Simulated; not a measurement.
Related cells compared by their band gap.

Cell A: C (R-3c), 12 atoms in the cell; this is a structure built by hand that this text hasn't matched to a measured one, k-point mesh 12×12×12 on the run's own vectors.
```xyz
12
Lattice="0.0000 0.0000 4.2159 -5.5029 -3.1771 -1.4053 5.5029 -3.1771 -1.4053" Properties=species:S:1:pos:R:3 pbc="T T T"
C      0.6577    -1.1390     2.4580
C     -0.6577    -5.2153    -1.0527
C      4.1877    -3.1772     1.0527
C     -4.1877    -3.1770     0.3526
C      0.6575    -5.2152    -0.3526
C     -0.6575    -1.1391     1.7579
C     -4.1877    -3.1774    -1.0553
C      4.1877    -3.1769     2.4606
C     -0.6578    -1.1389     0.3500
C      0.6578    -5.2153     1.0553
C     -0.6574    -5.2151     1.7553
C      0.6574    -1.1392    -0.3500
```

Cell B: C (P4₁2₁2), 12 atoms in the cell; this is a structure built by hand that this text hasn't matched to a measured one, k-point mesh 10×10×10 on the run's own vectors.
```xyz
12
Lattice="3.8023 0.0000 0.0000 0.0000 3.8023 0.0000 0.0000 0.0000 4.6813" Properties=species:S:1:pos:R:3 pbc="T T T"
C      3.5144     0.2878     3.5110
C      1.6133     1.6133     0.0000
C      0.2878     3.5144     1.1703
C      2.1890     2.1890     2.3407
C      2.3607     0.6339     2.4980
C      1.2673     0.4596     3.6683
C      1.4416     3.1684     4.8386
C      2.5350     3.3427     1.3276
C      0.4596     1.2673     1.0131
C      3.1684     1.4416    -0.1573
C      3.3427     2.5350     3.3537
C      0.6339     2.3607     2.1834
```

All numbers come from an electronic-structure code, plane waves with PAW, its PAW set soft_1, cutoff 420 eV, 500 eV for r2SCAN. The structures are at rest with PBE; other levels are single points on them. Neutral cells; Fermi-Dirac smearing of at most 0.05 eV in the solids, energies taken to zero width. The lattices are those relaxed with PBE, so at other levels the solids can be strained, which adds to the spread. Cells are local rest points, mostly with their start's symmetry. A dispersion term ran beside these levels; it doesn't touch the electrons. Gaps are highest filled to lowest empty Kohn-Sham level on the run's k-point mesh, states of defects and surfaces included; edges off the mesh make the true gap smaller, and under 0.08 eV counts as none.

Question: What does r2SCAN give for the band gap of each cell (eV)?

Answer: 
```
system           r2SCAN
------  ---------------
A                  none
B       5.36 (indirect)
```

With r2SCAN the value of B exceeds that of A by 5.36 eV.

Question: And at the other levels?

Answer: 
| system | PBE |
|---|---|
| A | none |
| B | 4.97 (indirect) |

With PBE the value of B exceeds that of A by 4.97 eV.
